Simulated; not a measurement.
The parent structure is TlInTe2 (space group I4/mcm, No. 140; a = 8.403 Å, c = 7.133 Å).

The change: O takes the place of Te on all its sites; the structure is relaxed again.

The values are results of PBEsol/PAW, no SOC, not measurements.

Base, band edges from the VBM (valence, conduction): Γ -0.77, 1.53; N -1.12, 1.11; P -0.99, 1.06; X -0.85, 1.04; M 0.00, 0.44; Z₀ -0.04, 0.35; Z -0.04, 0.35 eV.

Problem. Give the band edges at the high-symmetry points of the new zone, measured from its valence-band maximum.

Solution. 
```json
[
 {"point": "Γ", "valence edge (eV)": "-1.15", "conduction edge (eV)": "2.77"},
 {"point": "X", "valence edge (eV)": "-0.64", "conduction edge (eV)": "0.87"},
 {"point": "M", "valence edge (eV)": "0.00", "conduction edge (eV)": "1.02"},
 {"point": "Z", "valence edge (eV)": "-0.01", "conduction edge (eV)": "1.41"},
 {"point": "Z₀", "valence edge (eV)": "-0.01", "conduction edge (eV)": "1.41"},
 {"point": "P", "valence edge (eV)": "-1.16", "conduction edge (eV)": "2.39"},
 {"point": "N", "valence edge (eV)": "-0.93", "conduction edge (eV)": "2.86"}
]
```

The gap is 0.87 eV, indirect, M → X.

Spin-orbit coupling, missing from the scalar runs, can matter with Te and Tl. Whether these cells are dynamically stable was not tested. As relaxed here, TlInO2 is a hypothetical phase, not in the database extracts checked.
